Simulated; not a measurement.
```xyz
32
Lattice="-5.7606 5.7691 5.7669 5.7674 -5.7610 5.7656 5.7583 5.7587 -5.7588" Properties=species:S:1:pos:R:3 pbc="T T T"
In     5.7496     2.9060    -2.8847
In     5.8301     0.0356     0.0474
Ga     5.8277    -2.8540     2.9777
Ga     2.7952     5.7711    -2.8809
Ga    -0.0281     0.0471    -0.0217
Ga     2.8338     2.9879     0.0135
Ga     2.9277     0.0868     2.9840
Ga     5.7066     2.8685     2.8452
Ga     2.8866    -2.9007     5.8492
Ga    -0.0185     5.7217    -0.0979
Ga     0.0231     2.8515     2.8404
Ga     2.9722     5.6683     2.8364
Ga    -0.0172    -0.0395     5.8307
Ga     2.9349     2.8170     5.6998
Ga    -2.9349     5.7738     2.8418
In    -2.8709     2.8803     5.7493
As     1.5234    -1.3766     4.4393
P      7.2535     1.5381     1.5514
P      1.4406     4.3479    -1.4381
As    -1.3624     1.3392     4.2497
As     1.4699     1.4424     1.4290
P      4.3342     4.2809     1.4179
P      4.3775     1.4552     4.3205
As    -4.4339     4.3822     4.2425
As    -1.4272     4.3297     1.4419
As     1.4320     7.0145     1.4323
As     1.5260     4.2324     4.2488
As     4.3016    -4.3069     4.3191
As     1.4242     1.4787     7.1939
As     4.2123     4.3952    -4.4154
As     4.1516     1.4532    -1.4101
As     4.3394    -1.4257     1.6310
```

The mixing enthalpy is taken against the end members in the zinc blende type, relaxed in the same cell and mesh, weighted by the products of the site fractions.

Calculation: PBE (plane waves to 420 eV, PAW). Scalar-relativistic, without spin–orbit coupling; PBE gaps are too small against experiment. Its k-point mesh 3×3×3, Fermi–Dirac width 0.01 eV.

Problem. Give the composition and order of this alloy cell, and its volume, bond lengths, mixing enthalpy and gap.

Solution. A 32-atom cell of (Ga,In)(As,P) started in the zinc blende structure, site fractions Ga 0.812, In 0.188, As 0.750, P 0.250, short-range order -0.03 among the nearest mixed sites of the first mixed sublattice (0 is random, a negative value favours unlike neighbours), space group P1 at the end.
```
Item                                                                                                   Result
----------------------------------------------------------  -------------------------------------------------
volume per atom                                                                                      23.94 Å³
As–Ga bonds (within 1.22 times the sum of covalent radii)        2.489 Å on average, from 2.464 to 2.529 (37)
Ga–P bonds (within 1.22 times the sum of covalent radii)         2.420 Å on average, from 2.400 to 2.438 (15)
As–In bonds (within 1.22 times the sum of covalent radii)        2.632 Å on average, from 2.615 to 2.654 (11)
In–P bonds (within 1.22 times the sum of covalent radii)          2.558 Å on average, from 2.558 to 2.558 (1)
mixing enthalpy per site of the first mixed sublattice                                                 33 meV
departure of the mean lattice parameter from Vegard's line  under 0.15 %, inside the noise of the relaxations
PBE gap over the mesh and listed points off it                                                        0.22 eV
```
